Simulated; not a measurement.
Base system: Pd in the fcc (Cu type) structure (space group Fm-3m, No. 225).

```
CELL_PARAMETERS angstrom
      0.00000     1.97138     1.97138
      1.97138     0.00000     1.97138
      1.97138     1.97138     0.00000
ATOMIC_POSITIONS crystal
  Pd 0.00000 0.00000 0.00000
```

Cartesian axes are those of the cell as printed.

Calculations: PBE (PAW, no SOC).

For the base:

- Shortest interatomic distance = 2.788 Å
- Band gap = zero

Modification: a free-standing slab of 5 layers (5 atoms, 1 a layer) is cut normal to [111], with 15 Å of vacuum and the in-plane cell held at bulk.

Estimate the effect on the change of the spacing d12 from its bulk value of 2.276 Å, excess energy per area of both faces, shortest interatomic distance, change of the spacing d23 from its bulk value of 2.276 Å and band gap.

The change of the spacing d12 from its bulk value of 2.276 Å is +0.3 %; the excess energy per area of both faces (slab less bulk energy over the cell's area: twice a surface energy) comes out as 2.7 J/m² (uncertain by up to 0.1 J/m²); the shortest interatomic distance falls by 0.009 Å to 2.779 Å; the change of the spacing d23 from its bulk value of 2.276 Å amounts to -0.5 %; the band gap is still zero.

Slab and bulk use different k-meshes, which limits the precision of the excess energy. Whether these cells are dynamically stable was not tested. All final runs are without spin polarisation.
